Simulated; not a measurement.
LiCrO2, magnetic orders

Take LiCrO2 (space group R-3m, No. 166; a = 2.927 Å, c = 14.261 Å (hexagonal axes); ferromagnetic) as the base.

Each order is relaxed in cell and atoms; arrows give the starting signs on the magnetic atoms.

All numbers come from PBEsol+U (U_eff on d states: Cr 3.70 eV), no spin-orbit coupling.

Notes on the quantities. gap character: in this cell's own zone, which can be folded; energy relative to the base: σ→0; to 0.01 eV only: unlike meshes or grids.

```tsv
variant	gap character	band gap	volume per atom	energy relative to the base	largest site moment
base	–	2.95 eV	8.81 Å³	0 meV/atom	2.48 μB
↑↓ start, q = (0, 1/2, 1/2), 8 atoms	direct at A	3.02 eV	8.74 Å³	-7 meV/atom	2.43 μB
non-magnetic	–	zero	8.07 Å³	+0.66 eV/atom	–
↑↓ start, q = (1/2, 1/2, 1/2), 8 atoms	indirect, k = (0.385, -0.462, -0.462) in the run's primitive reciprocal basis → k = (0.385, 0.385, -0.385) in the run's primitive reciprocal basis	3.17 eV	8.81 Å³	0 meV/atom	2.48 μB
↑↓ start, q = (0, 0, 1/2), 8 atoms	direct at M₂	3.24 eV	8.74 Å³	-7 meV/atom	2.43 μB
```

Other magnetic orders, which the real material may have, were not ruled out. No phonon test of stability was made. Where the two band edges lie in opposite spin channels, the gap is a spin-flip gap. Spin-polarised in the final run: ↑↓ start, q = (0, 1/2, 1/2), 8 atoms, base, ↑↓ start, q = (1/2, 1/2, 1/2), 8 atoms and ↑↓ start, q = (0, 0, 1/2), 8 atoms; the other runs are not. The U values are a database's picks, fitted on other projectors than the ortho-atomic ones used here. k-point labels follow each cell's own Brillouin zone.
